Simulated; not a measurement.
# SiO2: response to strain

The parent structure is SiO₂ in the rutile structure (space group P4_2/mnm, No. 136; a = 4.195 Å, c = 2.678 Å).

Strains are applied to the cell and any free atomic positions relax.

Method: Kohn–Sham DFT with the PBEsol functional, run with PAW and 420 eV plane waves, no SOC.

| isotropic strain (%) | band gap (eV) |
|---|---|
| 0 | 5.35 |
| 0.6 | 5.07 |
| 1.2 | ? |
| 1.8 | 4.52 |
| 2.4 | 4.25 |
| 3 | 4.00 |

**Question.** Fit E_g = E₀ + Dε (ε in %) to the rows shown and predict the withheld row.

**Answer.** Least squares on the printed values gives E₀ = 5.34 eV, D = -452 meV per % of strain (largest residual 0.01 eV); this predicts 4.80 eV, and the run gives 4.79 eV, in agreement.

Gaps are read on the SCF mesh and a high-symmetry path. No phonon test of stability was made.
